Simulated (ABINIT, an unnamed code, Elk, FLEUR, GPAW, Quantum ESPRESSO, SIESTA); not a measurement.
Cl2 (Cmce, 4 atoms in the cell) computed with different codes at matched settings

Self-consistent single point.

```
CELL_PARAMETERS angstrom
      3.23254    -2.03751     0.00000
      3.23254     2.03751     0.00000
      0.00000     0.00000     8.32090
ATOMIC_POSITIONS crystal
  Cl 0.88548 0.11452 0.60475
  Cl 0.11452 0.88548 0.39525
  Cl 0.61452 0.38548 0.10475
  Cl 0.38548 0.61452 0.89525
```

Shared settings, as the unnamed code writes them: kpoints.mp_grid.grid = 3 3 2; scf.occupations.method = fermi_dirac; scf.occupations.width = 0.05 eV. Potentials and cutoffs stand in the table.

```tsv
code	model	pressure (GPa)	largest force (eV/Å)	gap on the mesh (eV)	cutoff
GPAW	PBE, GPAW PAW datasets PBE (gpaw-data 1.0.1)	2.74	0.917	2.361	600 eV
unnamed code	PBE, PAW files	2.71	0.837	2.362	420 eV
Quantum ESPRESSO	PBE, SSSP 1.1.2 efficiency (PBE) pseudopotentials	2.71	0.839	2.382	40 Ry
ABINIT	PBE, PAW (JTH v2.0 PBE PAW)	2.81	0.844	2.356	26 Ha
FLEUR	PBE, all-electron FLAPW (FLEUR), scalar-relativistic valence	–	0.861	2.365	Kmax 4.6 1/bohr
SIESTA	GGA PBE, numerical atomic orbitals DZP, PseudoDojo PBE standard norm-conserving potentials (rewritten from UPF to PSML)	-0.23	1.667	2.429	grid 300 Ry
Elk	PBE, all-electron FP-LAPW, Elk's shipped species files, default APW+lo basis	–	–	2.342	default
```

A dash marks a value that a program does not give, or that is left out as unsure.

Gaps are read on the mesh.

The spread over the programs that give each value: pressure within 3.04 GPa; largest force within 0.830 eV/Å; gap on the mesh within 0.087 eV.

SIESTA uses small atom-centred bases, whose incompleteness enters pressures, forces and empty levels differently from a plane-wave cutoff. FLEUR and Elk treat all electrons, but the usual bases taken here (sphere radii, linearisation, local orbitals, empty states) were not tested for convergence, so the values are no reference for the others. The unnamed code's pressure is given at a fixed set of plane waves, as the other plane-wave codes print theirs. In the pressure, SIESTA (by 2.95) lies more than 1 GPa from the median of the plane-wave programs. In the force vectors, SIESTA (by 0.827) lies more than 0.08 eV/Å from the median of the plane-wave programs.

On the base mesh (9 9 4) the same programs gave: the unnamed code pressure 2.72 GPa, gap on the mesh 2.362 eV; Quantum ESPRESSO pressure 2.73 GPa, gap on the mesh 2.382 eV; ABINIT pressure 2.83 GPa, gap on the mesh 2.356 eV; GPAW pressure 2.75 GPa, gap on the mesh 2.361 eV; Elk gap on the mesh 2.342 eV; FLEUR gap on the mesh 2.365 eV; SIESTA pressure -0.22 GPa, gap on the mesh 2.429 eV.

The starting cell comes from a database of computed structures (which also holds hypothetical and non-ambient phases and stackings), without a prior relaxation at this level. Its lattice was rescaled by a random factor within 2.5 % of one.

Left out of this page: CP2K (on another mesh).

Keys are those of the unnamed code.
